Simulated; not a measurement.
```xyz
6
Lattice="3.2070 0.0000 0.0000 -1.6035 2.7774 0.0000 0.0000 0.0000 28.7800" Properties=species:S:1:pos:R:3 pbc="T T T"
Ga     0.0000     1.8516     8.7165
N      1.6035     0.9258     8.6791
Mg     0.0000     1.8516    12.2626
Mg     1.6035     0.9258    14.8242
Mg     0.0000     1.8516    17.3504
Mg     1.6035     0.9258    19.9273
```

Level of theory: PBE+D3(BJ) (plane waves to 420 eV, PAW). No spin–orbit coupling. Its k-point mesh 15×15×1, Fermi–Dirac width 0.05 eV. A dipole correction is on.

**Question.** Name the layers and their stacking, and give its binding and band alignment.

**Answer.** Mg-slab (1×1) on GaN-ML (1×1), started at parallel, no shift (facing Mg atop Ga, held by symmetry; GaN-ML a predicted or substrate-bound sheet, here free; layers strained to one cell); the local minimum reached from a spacing of 3.5 Å, and another start can end elsewhere.
step of the vacuum level across the stack (top less bottom): +0.05 eV
in-plane strain of Mg-slab against the same thin slab relaxed alone: +3.8 %
interaction energy of the frozen layers: -18.8 meV/Å²
interaction energy without the D3 term at this geometry: -1.6 meV/Å²
work functions of the lower and upper faces: 3.70 and 3.75 eV
electron and hole barriers of GaN-ML, by shifting the isolated sheet's edges rigidly with the potential inside it: 0.42 and 1.76 eV
work function of the free Mg-slab face: 3.76 eV
electron barrier by the Schottky–Mott rule, from the layers frozen as in the stack: 0.76 eV
